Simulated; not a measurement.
## A computed series for ZnSe: alloy series

The reference is ZnSe in the zinc blende structure (space group F-43m, No. 216; a = 5.733 Å).

The other end (x = 1) is ZnW in the zinc blende structure (space group F-43m, No. 216; a hypothetical phase, not in the database extracts checked): 21.84 Å³/atom, gap zero; this end may not be an ambient phase.

W replaces a fraction x of Se; each row is one arrangement (x, atoms in the cell, starting space group or random), fully relaxed.

Calculations: PBE (plane waves to 420 eV, PAW, scalar-relativistic without spin-orbit coupling), earlier PAW set.

Notes on the quantities. mixing energy: to 0.01 eV only: unlike meshes or grids; against an end that may be hypothetical; deviation of the volume from the linear: Vegard-type) interpolation.

```tsv
case	mixing energy	shortest interatomic distance	density	deviation of the volume from the linear
base	–	2.482 Å	5.09 g/cm³	–
x(W) = 0.5, 8 atoms, I-42d	-0.21 eV/atom	2.506 Å	9.36 g/cm³	-23.1 %
x(W) = 0.667, 6 atoms, I-4m2	-0.87 eV/atom	2.678 Å	10.17 g/cm³	-22.0 %
x(W) = 0.667, 6 atoms, P3m1	-0.90 eV/atom	2.465 Å	10.03 g/cm³	-20.8 %
```

Each cell is one ordered arrangement of few atoms, which overstates ordering effects compared with a random alloy. No phonon test of stability was made. The final runs are not spin-polarised. Zn2WSe and Zn3W2Se have a high density of states at the Fermi level and may be magnetic at this level. Under x(W) = 0.5, 8 atoms, I-42d, x(W) = 0.667, 6 atoms, I-4m2 and x(W) = 0.667, 6 atoms, P3m1 the cell changed shape so far that it is another structure.

The program is a quantum-chemistry and plane-wave code.
